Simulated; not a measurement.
**Evanescent states of FeS₂ (Pa-3, 12 atoms a cell, 13.1 Å³ an atom) along the normal of (110)**

Level of theory: r2SCAN (plane waves, PAW).

No gap correction and no spin-orbit coupling; mid-gap is the computed energy nearest the middle.

Energies count from the valence-band top; κ is the least over a 6×4 mesh across the current.

```json
[
 {"E (eV)": "0.04", "κ (1/Å)": "0.105", "where": "off Γ"},
 {"E (eV)": "0.10", "κ (1/Å)": "0.174", "where": "off Γ"},
 {"E (eV)": "0.17", "κ (1/Å)": "0.210", "where": "off Γ"},
 {"E (eV)": "0.24", "κ (1/Å)": "0.229", "where": "Γ"},
 {"E (eV)": "0.32", "κ (1/Å)": "0.223", "where": "Γ"},
 {"E (eV)": "0.39", "κ (1/Å)": "0.216", "where": "Γ"},
 {"E (eV)": "0.46", "κ (1/Å)": "0.207", "where": "Γ"},
 {"E (eV)": "0.53", "κ (1/Å)": "0.197", "where": "Γ"},
 {"E (eV)": "0.59", "κ (1/Å)": "0.184", "where": "Γ"},
 {"E (eV)": "0.67", "κ (1/Å)": "0.169", "where": "Γ"},
 {"E (eV)": "0.73", "κ (1/Å)": "0.151", "where": "Γ"},
 {"E (eV)": "0.81", "κ (1/Å)": "0.128", "where": "Γ"},
 {"E (eV)": "0.88", "κ (1/Å)": "0.097", "where": "Γ"},
 {"E (eV)": "0.94", "κ (1/Å)": "0.045", "where": "Γ"}
]
```

**Question.** How thick must the barrier be to attenuate the transmission by 10^8 when the electrodes' Fermi level lies at 0.39 eV, and what attenuation does that film give at 0.94 eV?

**Answer.** d = 8 ln 10 / (2 × 0.216) = 42.6 Å. At 0.94 eV it gives 8 × 0.045/0.216 = 1.7 decades.
